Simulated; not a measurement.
Consider Si in the diamond structure (space group Fd-3m, No. 227).

```
CELL_PARAMETERS angstrom
      0.00000     2.73515     2.73515
      2.73515     0.00000     2.73515
      2.73515     2.73515     0.00000
ATOMIC_POSITIONS crystal
  Si 0.00000 0.00000 0.00000
  Si 0.25000 0.25000 0.25000
```

Cartesian axes are those of the cell as printed.

Computed with PBE/PAW, scalar-relativistic without spin-orbit coupling.

Now apply this change: the cell is compressed by 2.50 % along z with no lateral relaxation; the atoms relax in the strained cell.

Question: Predict the stress tensor and what it implies for the stiffness.

Answer: Stress of the strained cell less that of the base (GPa, compression positive):
```
   1.58    0.00    0.00
   0.00    1.58    0.00
   0.00    0.00    3.90
```

Then −Δσ_ii/ε with ε = -0.0250 gives secant stiffness values (nonlinear terms included at this strain): C33 ≈ 156 GPa, C13 ≈ 63 GPa and C23 ≈ 63 GPa.

As a check, the harmonic strain energy −½ V₀ Δσ:ε is 6.2 meV/atom; the computed energy rise is 6.2 meV/atom.

No phonon test of stability was made.
